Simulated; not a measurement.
**The (10-11) surface of W2C in its 1x1 cell (cut with top plane W, bottom plane W), outermost plane spacing 0.53 Å in the ideal cut (one of several cuts of this face), with 2 W a cell over the bulk's ratio**

Computed with PBE (plane waves to 420 eV, PAW).

Slab: 29 atoms, C9W20, 10.4 Å thick at the start (thin: gaps and levels are the slab's own); k 8x6x1, smearing 0.1 eV, dipole-corrected; all atoms relaxed; symmetry of the start imposed; no spin, no spin-orbit, no U.

```json
{
 "work_function_of_the_top_face": "4.32 eV",
 "energy_released_by_relaxation": "2.94 eV",
 "cost": "very roughly 80 core-minutes"
}
```
